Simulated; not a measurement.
For ZrSi (model structure, started from the CoSn type, P6/mmm, No. 191, 6 atoms in the cell), PBEsol (PAW) gives:

```
Item                         Value
------------------  --------------
lattice constant a         6.173 Å
c axis length              4.012 Å
formation enthalpy  -0.138 eV/atom
```

Task: What does PBE-D3(BJ) (plane waves, PAW) give for the same quantities?

Result: 
- lattice constant a: 6.180 Å (rises by 0.1 %)
- lattice parameter c: 4.000 Å (shrinks by 0.3 %)
- formation enthalpy: -0.103 eV/atom (moves by +0.035 eV/atom)

Changes are worked out from the printed values.

Unless a cell is named, each level is at its own relaxed cell (PBEsol 22.07, PBE-D3(BJ) 22.05 Å³/atom).

Caveats: a distance lies near a switch of the dispersion term, which can move the cell (PBE-D3(BJ)). The program's density-functional and Hartree–Fock values are scalar-relativistic unless marked +SOC, with PAW data made under PBE.

A model structure was made by putting elements into a prototype or built by hand; it is no filed structure, need not be a known phase, and can be a saddle point held by its symmetry.
